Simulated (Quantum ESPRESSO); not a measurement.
Output of a Quantum ESPRESSO run (abridged):

```
     Message from routine setup:
     using ibrav=0 with symmetry is DISCOURAGED, use correct ibrav instead
     G-vector sticks info
     --------------------
     sticks:   dense  smooth     PW     G-vecs:    dense   smooth      PW
     Sum         439     439    139                11879    11879    2033

     bravais-lattice index     =            0
     lattice parameter (alat)  =       5.1520  a.u.
     unit-cell volume          =     189.7414 (a.u.)^3
     number of atoms/cell      =            2
     number of atomic types    =            1
     number of electrons       =        30.00
     number of Kohn-Sham states=           19
     kinetic-energy cutoff     =      60.0000  Ry
     charge density cutoff     =     240.0000  Ry
     scf convergence threshold =      1.0E-09
     mixing beta               =       0.7000
     number of iterations used =            8  plain     mixing
     Exchange-correlation= PBESOL
                           (   1   4  10   8   0   0   0)

     crystal axes: (cart. coord. in units of alat)
               a(1) = (   0.500000  -0.866025   0.000000 )
               a(2) = (   0.500000   0.866025   0.000000 )
               a(3) = (   0.000000   0.000000   1.602190 )

     reciprocal axes: (cart. coord. in units 2 pi/alat)
               b(1) = (  1.000000 -0.577350  0.000000 )
               b(2) = (  1.000000  0.577350 -0.000000 )
               b(3) = ( -0.000000  0.000000  0.624146 )

     ./Tc_ONCV_PBE-1.0.oncvpsp.upf
     Pseudo is Norm-conserving, Zval = 15.0
     Using radial grid of 1492 points,  6 beta functions with:

     atomic species   valence    mass     pseudopotential
     Tc               15.00    97.90720     Tc( 1.00)

     24 Sym. Ops., with inversion, found (12 have fractional translation)

   Cartesian axes

     site n.     atom                  positions (alat units)
         1        Tc     tau(   1) = (   0.5000000   0.2886751   0.4005475  )
         2        Tc     tau(   2) = (   0.5000000  -0.2886751   1.2016424  )

     number of k points=    76  Gaussian smearing, width (Ry)=  0.0073
                       cart. coord. in units 2pi/alat
        k(    1) = (   0.0000000   0.0000000   0.0000000), wk =   0.0019841
        k(    2) = (   0.0000000   0.0000000   0.0891637), wk =   0.0039683
        k(    3) = (   0.0000000   0.0000000   0.1783274), wk =   0.0039683
   [... 73 lines left out ...]

     Dense  grid:    11879 G-vectors     FFT dimensions: (  25,  25,  48)

     Initial potential from superposition of free atoms

     starting charge      29.9986, renormalised to      30.0000

     Self-consistent Calculation

     iteration #  1     ecut=    60.00 Ry     beta= 0.70
     Davidson diagonalization with overlap
     ethr =  1.00E-02,  avg # of iterations =  2.5

     Threshold (ethr) on eigenvalues was too large:
     Diagonalizing with lowered threshold

     Davidson diagonalization with overlap
     ethr =  1.93E-04,  avg # of iterations =  2.8

     total energy              =    -322.22613732 Ry
     estimated scf accuracy    <       0.07453775 Ry

     iteration #  2     ecut=    60.00 Ry     beta= 0.70
     Davidson diagonalization with overlap
     ethr =  2.48E-04,  avg # of iterations =  2.1

     total energy              =    -322.24619613 Ry
     estimated scf accuracy    <       0.00732221 Ry

     iteration #  3     ecut=    60.00 Ry     beta= 0.70
     Davidson diagonalization with overlap
     ethr =  2.44E-05,  avg # of iterations =  2.2

     total energy              =    -322.24741426 Ry
     estimated scf accuracy    <       0.00004929 Ry

     iteration #  4     ecut=    60.00 Ry     beta= 0.70
     Davidson diagonalization with overlap
     ethr =  1.64E-07,  avg # of iterations =  3.5

     total energy              =    -322.24742927 Ry
     estimated scf accuracy    <       0.00001057 Ry

     iteration #  5     ecut=    60.00 Ry     beta= 0.70
     Davidson diagonalization with overlap
     ethr =  3.52E-08,  avg # of iterations =  2.1

     total energy              =    -322.24743204 Ry
     estimated scf accuracy    <       0.00000086 Ry

     iteration #  6     ecut=    60.00 Ry     beta= 0.70
     Davidson diagonalization with overlap
     ethr =  2.88E-09,  avg # of iterations =  2.1

     End of self-consistent calculation

          k = 0.0000 0.0000 0.0000 (  1473 PWs)   bands (ev):

   -43.6652 -43.4037 -16.2883 -15.0966 -15.0966 -14.8967 -14.8967 -14.8576
    15.6270  17.5173  21.5096  21.5096  21.5920  22.2605  22.2605  22.9803
    22.9803  24.7902  25.7480

          k = 0.0000 0.0000 0.0892 (  1491 PWs)   bands (ev):

   -43.6526 -43.4170 -16.2214 -15.0868 -15.0868 -14.9329 -14.9067 -14.9067
    15.8564  17.5884  21.3980  21.3980  21.4695  22.1226  22.1226  23.2869
    23.2869  24.1400  25.7615

   [... 74 blocks of this kind left out ...]

     the Fermi energy is    23.1306 ev

!    total energy              =    -322.24743220 Ry
     estimated scf accuracy    <          2.3E-10 Ry
     smearing contrib. (-TS)   =      -0.00074799 Ry
     internal energy E=F+TS    =    -322.24668422 Ry

     The total energy is F=E-TS. E is the sum of the following terms:
     one-electron contribution =     -44.96582857 Ry
     hartree contribution      =      42.68272897 Ry
     xc contribution           =     -35.01564771 Ry
     ewald contribution        =    -284.94793692 Ry

     convergence has been achieved in   6 iterations

     Forces acting on atoms (cartesian axes, Ry/au):

     atom    1 type  1   force =     0.00000000    0.00000000    0.00000000
     atom    2 type  1   force =     0.00000000    0.00000000    0.00000000

     Total force =     0.000000     Total SCF correction =     0.000000

          total   stress  (Ry/bohr**3)                   (kbar)     P=      -11.31
  -0.00007769  -0.00000000   0.00000000          -11.43       -0.00        0.00
   0.00000000  -0.00007769  -0.00000000            0.00      -11.43       -0.00
   0.00000000  -0.00000000  -0.00007527            0.00       -0.00      -11.07

   JOB DONE.
```

Problem. What input produced this log?

Solution. Other spellings and defaults could give the same log, and not every line can be read from it. The input that was run (DFT, PBEsol, plane waves, SSSP 1.1.2 efficiency (PBE) pseudopotentials):

```fortran
&control
  calculation = 'scf',
  prefix = 'run',
  outdir = './out',
  pseudo_dir = './',
  tprnfor = .true.,
  tstress = .true.,
/
&system
  ibrav = 0,
  nat = 2,
  ntyp = 1,
  ecutwfc = 60,
  occupations = 'smearing',
  smearing = 'gauss',
  degauss = 0.0073499,
  input_dft = 'pbesol',
/
&electrons
  conv_thr = 1.0d-9,
/
ATOMIC_SPECIES
Tc    97.9072  Tc_ONCV_PBE-1.0.oncvpsp.upf
CELL_PARAMETERS angstrom
   1.3631499832    -2.3610450292     0.0000000000
   1.3631499832     2.3610450292     0.0000000000
   0.0000000000     0.0000000000     4.3680500000
ATOMIC_POSITIONS angstrom
Tc    1.3631499832    0.7870150097    1.0920125000
Tc    1.3631499832   -0.7870150097    3.2760375000
K_POINTS automatic
12 12 7  0 0 0
```

The starting cell has typed, rounded lattice constants, without a prior relaxation at this level. Its lattice was rescaled by up to half a per cent. Spin polarisation is off.
